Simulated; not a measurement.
ZrSiO4 (I4₁/amd, No. 141), treated with PBEsol+SOC (PAW).

Settings: plane-wave cutoff 520 eV, 8×8×8 k mesh, Fermi–Dirac smearing 0.01 eV, PAW data made under PBE.

Cell (relaxed with PBEsol):

```cif
data_O8Si2Zr2
_chemical_formula_sum 'Zr2 Si2 O8'
_space_group_name_H-M_alt 'P 1'
_space_group_IT_number 1
_cell_length_a 5.55150
_cell_length_b 5.55150
_cell_length_c 5.55150
_cell_angle_alpha 106.845
_cell_angle_beta 106.845
_cell_angle_gamma 114.861
loop_
_space_group_symop_operation_xyz
  'x, y, z'
loop_
_atom_site_label
_atom_site_type_symbol
_atom_site_fract_x
_atom_site_fract_y
_atom_site_fract_z
_atom_site_occupancy
Zr1 Zr 0.00000 0.00000 0.00000 1
Zr2 Zr 0.75000 0.25000 0.50000 1
Si1 Si 0.50000 0.50000 0.00000 1
Si2 Si 0.25000 0.75000 0.50000 1
O1 O 0.13462 0.31900 0.81562 1
O2 O 0.06900 0.75338 0.68438 1
O3 O 0.50338 0.31900 0.18438 1
O4 O 0.06900 0.38462 0.31562 1
O5 O 0.61538 0.93100 0.68438 1
O6 O 0.68100 0.86538 0.18438 1
O7 O 0.24662 0.93100 0.31562 1
O8 O 0.68100 0.49662 0.81562 1
```

### Question
Predict the band gap and smallest direct gap on the k points sampled.

### Answer

- band gap = 4.70 eV (indirect)
- smallest direct gap on the k points sampled = 4.95 eV

Measured, for comparison: band gap 6 eV (temperature not stated, not corrected to a static lattice, experimental value as cited; as tabulated in Pruneda and Artacho (2005), arXiv:cond-mat/0410737). Computed (rounded) less measured: band gap -1.30 eV.
